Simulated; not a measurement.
**NaI: energy against volume**

NaI (rock salt, Fm-3m, 34.775 Å³/atom at rest, cube axes along x, y and z) under an equal strain ε along all three axes. PBE in a plane-wave DFT program (PAW, default set), 420 eV, 9×9×9 Γ-centred mesh, Fermi-Dirac smearing 0.05 eV; ions are relaxed within the symmetry of each cell.

Here V stands for volume and E for E less E0.

```
volume (Å³/atom)  E less E0 (meV/atom)  pressure (GPa)
----------------  --------------------  --------------
31.738                               ?               ?
32.730                            6.48            1.07
33.234                            3.59            0.77
33.742                            1.58            0.50
34.256                            0.40            0.24
34.775                            0.00            0.01
35.299                            0.34           -0.21
35.829                            1.38           -0.42
36.364                            3.09           -0.60
36.904                            5.41           -0.78
```

### Question
Fit E against V with the third-order Birch-Murnaghan form, a cubic in V^(-2/3), and predict the withheld value at V = 31.738.

### Answer
With u = V^(-2/3) - 0.0939, the rows have u = 0.0038318, 0.0028412, 0.0018678, 0.0009074, -0.0000383, -0.0009695, -0.0018882, -0.0027929, -0.0036838. Least squares gives E = 0.001 + 55.2·u + 420140·u² + 1755906·u³. Residuals (row less fit): 0.000, 0.000, -0.001, 0.002, 0.000, -0.001, -0.003, 0.004, -0.001; standard error 0.003 (degrees of freedom: 5). Its minimum lies at u = -0.0000657, so V0 = (0.0938343)^(-3/2) = 34.79. There d²E/du² = 839600, so B0 = (4/9) × 34.79^(-7/3) × 839600 × 0.160218 = 15.1 GPa (the last factor turns the table's units into GPa). At the withheld row, u = 0.0058578, so E = 0.001 + 55.2 × 0.0058578 + 420140 × 0.0058578² + 1755906 × 0.0058578³ = 15.094 meV/atom. The calculation gives 15.06 meV/atom, 0.034 meV/atom below the prediction (0.2 % of the calculated value). The row lies outside the fitted rows, so this is an extrapolation. The fitted rows scatter only by rounding.

Other structures, which can take over under pressure, weren't tried. Rows are the converged runs of the series near zero and its far end; series whose fitted rows scatter by over a few per cent of the range, as at a crossing or softening among them, aren't shown in this form.
